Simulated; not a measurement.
Subject: the strain energy of BeS, cell A over cell B. The value is E(A) − E(B), in meV per atom.

A: BeS (wurtzite, P6₃mc), 4 atoms in the cell, strained: lattice held at the given values; this is a structure built by hand that this text hasn't matched to a measured one, k-point mesh 10×10×5 on the run's own vectors.
```yaml
crystal:
  lattice:
    - [3.25545, 0.00000, 0.00000]
    - [-1.62772, 2.81930, 0.00000]
    - [0.00000, 0.00000, 5.66490]
  atoms:
    - { symbol: Be, position: [0.66667, 0.33333, 0.99585] }
    - { symbol: Be, position: [0.33333, 0.66667, 0.49585] }
    - { symbol: S, position: [0.66667, 0.33333, 0.62935] }
    - { symbol: S, position: [0.33333, 0.66667, 0.12935] }
```

B: BeS (wurtzite, P6₃mc), 4 atoms in the cell, strained: lattice held at the given values; this is a structure built by hand that this text hasn't matched to a measured one, k-point mesh 10×10×5 on the run's own vectors.
```
BeS
1.0
    3.39109     0.00000     0.00000
   -1.69555     2.93677     0.00000
    0.00000     0.00000     5.55383
Be S
2 2
Direct
  0.66667   0.33333   0.99996
  0.33333   0.66667   0.49996
  0.66667   0.33333   0.62524
  0.33333   0.66667   0.12524
```

All numbers come from an electronic-structure code, plane waves with PAW, the program's default PAW set, cutoff 420 eV, 500 eV for r2SCAN. The structures are at rest with PBE, within the held lattices; other levels are single points on them. HSE06 runs on coarser k-point meshes, mended by the PBE difference between the two meshes. Neutral cells; Fermi-Dirac smearing of at most 0.05 eV in the solids, energies taken to zero width. The lattices are those relaxed with PBE or held as stated, so at other levels the solids can be strained, which adds to the spread. A dispersion term (D3(BJ), or D4 for r2SCAN) was computed beside these levels and is taken off wherever the name lacks it. Nuclei at rest; no vibrational terms. No phonons were computed, so the higher form may be unstable once its symmetry is let go.

Question: What is the computed value (HSE06)?

Answer: 54 meV/atom for A less B, so BeS (wurtzite, P6₃mc) (B) lies lower.

Question: How does the value move with the functional?

Answer: 
```json
[
 {"Functional": "PBE", "value (meV/atom)": "60", "less HSE06": "6"},
 {"Functional": "r2SCAN", "value (meV/atom)": "60", "less HSE06": "6"}
]
```

The levels span 6 meV/atom, from HSE06 (54) to PBE (60).
